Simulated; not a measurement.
How the c axis length of SnO₂ (P4₂/mnm, No. 136, 6 atoms in the cell; start mp-550172) moves with the method

No measured value is used here.

Question: Put these levels in order of the c axis length that they give for SnO₂ (P4₂/mnm, No. 136, 6 atoms in the cell; start mp-550172), smallest first: PBE-D3(BJ), PBEsol, r²SCAN-D4.

Answer: r²SCAN-D4 (3.197 Å), PBEsol (3.212 Å), PBE-D3(BJ) (3.230 Å)

This is the rutile structure, SnO₂'s stable phase at ambient pressure. Cutoffs and k meshes differ between the levels. The program's density-functional and Hartree–Fock values are scalar-relativistic unless marked +SOC, with PAW data made under PBE.

A start named mp-… is a Materials Project structure, which need not be a measured phase.
